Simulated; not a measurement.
GeSe: S on a Se site, symmetric start

Consider a 16-atom supercell of GeSe in the GeS type structure (space group Pnma, No. 62; a = 10.9614 Å, b = 3.8757 Å, c = 4.4321 Å; layered, stacked along the Cartesian x axis) at its relaxed geometry.

The change: one Se atom is replaced by S, atoms relaxed at fixed cell.

Computed with PBE-D3(BJ)/PAW, no spin-orbit coupling. k-mesh 3×4×4 (Γ-centred); smearing 0.01 eV (Fermi–Dirac).

```tsv
quantity	base	changed	shift
energy gained by relaxation	–	0.10 eV	–
largest displacement of a host atom from its site in the perfect cell	–	0.10 Å	–
mean distance from the defect site to its nearest host atoms	2.60 Å	2.47 Å	-0.122 Å
```

Other magnetic orders, which the real material may have, were not ruled out. In so small a cell the defect repeats every few ångströms: this is an ordered compound, not a dilute defect. The defect started on the symmetric site and kept its symmetry, so it may sit on a saddle. Starting moments died away, wholly or in part, for S on a Se site; another magnetic solution may exist. The defect cell is spin-polarised and ends with 0.0 μB. The program warned that a D3 coordination switch lies within reach, so dispersion energies are less smooth here.
